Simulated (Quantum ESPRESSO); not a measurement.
A working Quantum ESPRESSO input for RuAl (P1, 2 atoms in the cell) (DFT, PBE, plane waves, GBRV 1.5 ultrasoft (PBE) pseudopotentials):

```fortran
&CONTROL
   calculation = 'scf',
   prefix = 'run',
   outdir = './work',
   pseudo_dir = './',
   verbosity = 'high',
   tprnfor = .true.,
   tstress = .true.,
/
&SYSTEM
   ibrav = 0,
   nat = 2,
   ntyp = 2,
   ecutwfc = 40,
   ecutrho = 320,
   occupations = 'smearing',
   smearing = 'methfessel-paxton',
   degauss = 0.0147,
/
&ELECTRONS
   conv_thr = 1.0d-10,
   mixing_beta = 0.5,
/
ATOMIC_SPECIES
Al    26.9815  al_pbe_v1.uspp.F.UPF
Ru   101.0700  ru_pbe_v1.2.uspp.F.UPF
CELL_PARAMETERS {angstrom}
   2.99000000     0.00000000     0.00000000
   0.00000000     2.99000000     0.00000000
   0.00000000     0.00000000     2.99000000
ATOMIC_POSITIONS {angstrom}
Al    1.49203990    1.48428683    1.49074224
Ru    0.00296010    0.01071317    0.00425776
K_POINTS {automatic}
9 9 9  0 0 0
```

The run converged in 12 iterations: free energy E − TS -2735.5370 eV; Fermi level (on the code's own zero) 16.16 eV; pressure 2.86 GPa; largest force (vector length) 0.188 eV/Å. Each of these slips is then made, one at a time:

(1)
```diff
-   nat = 2,
+   nat = 3,
```

(2)
```diff
-CELL_PARAMETERS {angstrom}
-   2.99000000     0.00000000     0.00000000
-   0.00000000     2.99000000     0.00000000
-   0.00000000     0.00000000     2.99000000
+CELL_PARAMETERS {bohr}
+   2.99000026     0.00000000     0.00000000
+   0.00000000     2.99000026     0.00000000
+   0.00000000     0.00000000     2.99000026
```

Task: How does each altered input end?

Result: 
(1) An atom count that does not match the list of atoms. The program stopped before any SCF iteration.
```
Error in routine read_cards (3):
wrong number of columns in ATOMIC_POSITIONS
```

(2) Cell lengths in the wrong unit (bohr against Å). The run converged in 10 iterations without an error; against the sound input the free energy goes up by 1400 eV/atom, the pressure goes from 2.86 to 60390 GPa and the largest force goes from 0.188 to 21930 eV/Å.

The starting cell has typed, rounded lattice constants, without a prior relaxation at this level. Its atoms were displaced at random from the sites of space group no. 221. Spin polarisation is off.

Left out of this page: 4 runs of the series outside the window shown, repeating another row's setting, or not comparable.
